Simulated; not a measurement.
Pair distribution function (Al-N) of AlN (zinc blende; a metastable form), cell Al32N32, started from the crystal [in the run: it stayed crystalline; mean temperature 877 K (target 850 K); density 3.15 g/cm³, volume +3 % from the start crystal's; mean pressure 0.6 GPa against a target of 0; Γ point only, which a denser mesh shifts by 0.2 GPa in pressure and 0.02 eV/Å in forces], from MD at 877 K. The numbers are results of PBE (plane waves, PAW), not measurements. Volume per atom 10.82 Å³, mean pressure 0.6 GPa.

```
r (Å) | g(r)
     1.14 |  0.00
     1.18 |  0.00
     1.22 |  0.00
     1.26 |  0.00
     1.30 |  0.00
     1.34 |  0.00
     1.38 |  0.00
     1.42 |  0.00
     1.46 |  0.00
     1.50 |  0.00
     1.54 |  0.00
     1.58 |  0.00
     1.62 |  0.00
     1.66 |  0.01
     1.70 |  0.09
     1.74 | ## 0.64
     1.78 | ####### 2.27
     1.82 | ################# 5.20
     1.86 | ########################### 8.35
     1.90 | ############################## 9.40
     1.94 | ########################## 8.23
     1.98 | #################### 6.18
     2.02 | ########### 3.49
     2.06 | ##### 1.70
     2.10 | ### 0.84
     2.14 | # 0.34
     2.18 |  0.12
     2.22 |  0.03
     2.26 |  0.01
     2.30 |  0.00
     2.34 |  0.01
     2.38 |  0.00
     2.42 |  0.00
     2.46 |  0.00
     2.50 |  0.00
     2.54 |  0.00
     2.58 |  0.00
     2.62 |  0.00
     2.66 |  0.00
     2.70 |  0.00
     2.74 |  0.00
     2.78 |  0.00
     2.82 |  0.00
     2.86 |  0.00
     2.90 |  0.00
     2.94 |  0.00
     2.98 |  0.00
     3.02 |  0.00
     3.06 |  0.00
     3.10 |  0.00
     3.14 |  0.00
     3.18 |  0.00
     3.22 |  0.01
     3.26 |  0.02
     3.30 |  0.06
     3.34 |  0.13
     3.38 | # 0.31
     3.42 | ## 0.68
     3.46 | #### 1.16
     3.50 | ###### 1.98
     3.54 | ########## 3.02
     3.58 | ############# 3.94
     3.62 | ############### 4.83
     3.66 | ################ 5.14
     3.70 | ################ 4.94
     3.74 | ############## 4.27
     3.78 | ########## 3.19
     3.82 | ####### 2.13
     3.86 | #### 1.33
     3.90 | ## 0.71
     3.94 | # 0.36
     3.98 |  0.14
     4.02 |  0.07
     4.06 |  0.01
     4.10 |  0.01
     4.14 |  0.00
     4.18 |  0.00
     4.22 |  0.00
     4.26 |  0.00
     4.30 |  0.00
     4.34 |  0.00
     4.38 |  0.00
```

From these data, give where the first shell ends and the number of neighbours in it.

g is nil from 2.4 to 3.2 Å, so any cut there serves; 4.0 N round each Al and 4.0 Al round each N in the shell, from n = 4πρ∫r²g(r)dr, where ρ is the number density of the neighbouring species alone, half that of all atoms.
